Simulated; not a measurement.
Start of a relaxation of (InP)7/(ZnS)7 zinc blende (110) superlattice on AlAs:

```yaml
crystal:
  lattice:
    - [4.05122, 0.00000, 0.00000]
    - [0.00000, 5.72716, 0.00000]
    - [0.00000, 0.00000, 28.14821]
  atoms:
    - { symbol: In, position: [0.00000, 0.00000, 0.00000] }
    - { symbol: P, position: [0.50000, 0.25000, 0.00000] }
    - { symbol: In, position: [0.50000, 0.50000, 0.07687] }
    - { symbol: P, position: [0.00000, 0.75000, 0.07687] }
    - { symbol: In, position: [0.00000, 0.00000, 0.15375] }
    - { symbol: P, position: [0.50000, 0.25000, 0.15375] }
    - { symbol: In, position: [0.50000, 0.50000, 0.23062] }
    - { symbol: P, position: [0.00000, 0.75000, 0.23062] }
    - { symbol: In, position: [0.00000, 0.00000, 0.30749] }
    - { symbol: P, position: [0.50000, 0.25000, 0.30749] }
    - { symbol: In, position: [0.50000, 0.50000, 0.38436] }
    - { symbol: P, position: [0.00000, 0.75000, 0.38436] }
    - { symbol: In, position: [0.00000, 0.00000, 0.46124] }
    - { symbol: P, position: [0.50000, 0.25000, 0.46124] }
    - { symbol: Zn, position: [0.50000, 0.50000, 0.53267] }
    - { symbol: S, position: [0.00000, 0.75000, 0.53267] }
    - { symbol: Zn, position: [0.00000, 0.00000, 0.59865] }
    - { symbol: S, position: [0.50000, 0.25000, 0.59865] }
    - { symbol: Zn, position: [0.50000, 0.50000, 0.66463] }
    - { symbol: S, position: [0.00000, 0.75000, 0.66463] }
    - { symbol: Zn, position: [0.00000, 0.00000, 0.73062] }
    - { symbol: S, position: [0.50000, 0.25000, 0.73062] }
    - { symbol: Zn, position: [0.50000, 0.50000, 0.79660] }
    - { symbol: S, position: [0.00000, 0.75000, 0.79660] }
    - { symbol: Zn, position: [0.00000, 0.00000, 0.86259] }
    - { symbol: S, position: [0.50000, 0.25000, 0.86259] }
    - { symbol: Zn, position: [0.50000, 0.50000, 0.92857] }
    - { symbol: S, position: [0.00000, 0.75000, 0.92857] }
```

Method: PBE (plane waves to 420 eV, PAW). No spin–orbit coupling. Its k-point mesh 6×4×1, Fermi–Dirac width 0.01 eV.

Held fixed: cell quantities a, b, angles; free forces relaxed under 0.02 eV/Å.

Q: What does it relax into, and how much energy is released?

A: The energy falls by 0.397 eV, and the end has space group Pmm2, which the start had and the run cannot lower.

```yaml
crystal:
  lattice:
    - [4.05122, 0.00000, 0.00000]
    - [0.00000, 5.72716, 0.00000]
    - [0.00000, 0.00000, 28.24536]
  atoms:
    - { symbol: In, position: [0.00000, 0.00217, 0.00230] }
    - { symbol: P, position: [0.50000, 0.26430, 0.99821] }
    - { symbol: In, position: [0.50000, 0.48792, 0.07647] }
    - { symbol: P, position: [0.00000, 0.75277, 0.07720] }
    - { symbol: In, position: [0.00000, 0.99093, 0.15390] }
    - { symbol: P, position: [0.50000, 0.25418, 0.15375] }
    - { symbol: In, position: [0.50000, 0.49078, 0.23062] }
    - { symbol: P, position: [0.00000, 0.75371, 0.23062] }
    - { symbol: In, position: [0.00000, 0.99093, 0.30734] }
    - { symbol: P, position: [0.50000, 0.25418, 0.30749] }
    - { symbol: In, position: [0.50000, 0.48792, 0.38477] }
    - { symbol: P, position: [0.00000, 0.75277, 0.38403] }
    - { symbol: In, position: [0.00000, 0.00217, 0.45894] }
    - { symbol: P, position: [0.50000, 0.26430, 0.46303] }
    - { symbol: Zn, position: [0.50000, 0.50143, 0.53126] }
    - { symbol: S, position: [0.00000, 0.74094, 0.53370] }
    - { symbol: Zn, position: [0.00000, 0.00862, 0.59874] }
    - { symbol: S, position: [0.50000, 0.24615, 0.59845] }
    - { symbol: Zn, position: [0.50000, 0.50599, 0.66450] }
    - { symbol: S, position: [0.00000, 0.74629, 0.66446] }
    - { symbol: Zn, position: [0.00000, 0.00577, 0.73062] }
    - { symbol: S, position: [0.50000, 0.24633, 0.73062] }
    - { symbol: Zn, position: [0.50000, 0.50599, 0.79674] }
    - { symbol: S, position: [0.00000, 0.74629, 0.79678] }
    - { symbol: Zn, position: [0.00000, 0.00862, 0.86250] }
    - { symbol: S, position: [0.50000, 0.24615, 0.86278] }
    - { symbol: Zn, position: [0.50000, 0.50143, 0.92997] }
    - { symbol: S, position: [0.00000, 0.74094, 0.92754] }
```
